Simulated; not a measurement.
# The (111) surface of rutile TiO2 in its 1x1 cell (cut with top plane Ti, bottom plane Ti), relaxed from an ideal cut (the real face may reconstruct), outermost plane spacing 0.86 Å in the ideal cut (one of several cuts of this face), with 1 Ti a cell over the bulk's ratio

All values below come from PBE (plane waves to 420 eV, PAW).

Slab: 31 atoms, O20Ti11, 11.0 Å thick at the start; k 5x5x1, smearing 0.025 eV, dipole-corrected; all atoms relaxed; start symmetry kept, larger cells not searched; no spin (no spin-polarised run to compare, though such a face may carry moments), no spin-orbit, no U. The slab shows no gap on its mesh.

```yaml
work_function_of_the_top_face: 3.17 eV
ionisation potential (bulk valence edge below the top vacuum level): 5.44 eV
energy_released_by_relaxation: 4.79 eV
cost: roughly 17 core-minutes
```
